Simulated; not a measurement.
Start of a relaxation of (MgTe)6/(CdSe)6 zinc blende (001) superlattice on MgTe (MgTe and CdSe held in this type, which need not be the stable form):

```yaml
crystal:
  lattice:
    - [4.60327, 0.00000, 0.00000]
    - [0.00000, 4.60327, 0.00000]
    - [0.00000, 0.00000, 37.53000]
  atoms:
    - { symbol: Mg, position: [0.00000, 0.00000, 0.00000] }
    - { symbol: Te, position: [0.50000, 0.00000, 0.04337] }
    - { symbol: Mg, position: [0.50000, 0.50000, 0.08673] }
    - { symbol: Te, position: [0.00000, 0.50000, 0.13010] }
    - { symbol: Mg, position: [0.00000, 0.00000, 0.17346] }
    - { symbol: Te, position: [0.50000, 0.00000, 0.21683] }
    - { symbol: Mg, position: [0.50000, 0.50000, 0.26019] }
    - { symbol: Te, position: [0.00000, 0.50000, 0.30356] }
    - { symbol: Mg, position: [0.00000, 0.00000, 0.34692] }
    - { symbol: Te, position: [0.50000, 0.00000, 0.39029] }
    - { symbol: Mg, position: [0.50000, 0.50000, 0.43365] }
    - { symbol: Te, position: [0.00000, 0.50000, 0.47702] }
    - { symbol: Cd, position: [0.00000, 0.00000, 0.51869] }
    - { symbol: Se, position: [0.50000, 0.00000, 0.55865] }
    - { symbol: Cd, position: [0.50000, 0.50000, 0.59862] }
    - { symbol: Se, position: [0.00000, 0.50000, 0.63859] }
    - { symbol: Cd, position: [0.00000, 0.00000, 0.67856] }
    - { symbol: Se, position: [0.50000, 0.00000, 0.71853] }
    - { symbol: Cd, position: [0.50000, 0.50000, 0.75849] }
    - { symbol: Se, position: [0.00000, 0.50000, 0.79846] }
    - { symbol: Cd, position: [0.00000, 0.00000, 0.83843] }
    - { symbol: Se, position: [0.50000, 0.00000, 0.87840] }
    - { symbol: Cd, position: [0.50000, 0.50000, 0.91837] }
    - { symbol: Se, position: [0.00000, 0.50000, 0.95833] }
```

The numbers are results of PBE (plane waves to 420 eV, PAW), not measurements. No spin–orbit coupling. Its k-point mesh 5×5×1, Fermi–Dirac width 0.01 eV.

Held fixed: cell quantities a, b, angles; free forces relaxed under 0.02 eV/Å.

Question: What does it relax into, and how much energy is released?

Answer: The energy falls by 0.192 eV, and the end has space group Pmm2, which the start had and the run cannot lower.

```yaml
crystal:
  lattice:
    - [4.60327, 0.00000, 0.00000]
    - [0.00000, 4.60327, 0.00000]
    - [0.00000, 0.00000, 36.65555]
  atoms:
    - { symbol: Mg, position: [0.00000, 0.00000, 0.99233] }
    - { symbol: Te, position: [0.50000, 0.00000, 0.03639] }
    - { symbol: Mg, position: [0.50000, 0.50000, 0.08055] }
    - { symbol: Te, position: [0.00000, 0.50000, 0.12497] }
    - { symbol: Mg, position: [0.00000, 0.00000, 0.16925] }
    - { symbol: Te, position: [0.50000, 0.00000, 0.21366] }
    - { symbol: Mg, position: [0.50000, 0.50000, 0.25798] }
    - { symbol: Te, position: [0.00000, 0.50000, 0.30242] }
    - { symbol: Mg, position: [0.00000, 0.00000, 0.34676] }
    - { symbol: Te, position: [0.50000, 0.00000, 0.39117] }
    - { symbol: Mg, position: [0.50000, 0.50000, 0.43549] }
    - { symbol: Te, position: [0.00000, 0.50000, 0.47951] }
    - { symbol: Cd, position: [0.00000, 0.00000, 0.52542] }
    - { symbol: Se, position: [0.50000, 0.00000, 0.56502] }
    - { symbol: Cd, position: [0.50000, 0.50000, 0.60422] }
    - { symbol: Se, position: [0.00000, 0.50000, 0.64332] }
    - { symbol: Cd, position: [0.00000, 0.00000, 0.68246] }
    - { symbol: Se, position: [0.50000, 0.00000, 0.72165] }
    - { symbol: Cd, position: [0.50000, 0.50000, 0.76073] }
    - { symbol: Se, position: [0.00000, 0.50000, 0.79990] }
    - { symbol: Cd, position: [0.00000, 0.00000, 0.83893] }
    - { symbol: Se, position: [0.50000, 0.00000, 0.87811] }
    - { symbol: Cd, position: [0.50000, 0.50000, 0.91724] }
    - { symbol: Se, position: [0.00000, 0.50000, 0.95673] }
```
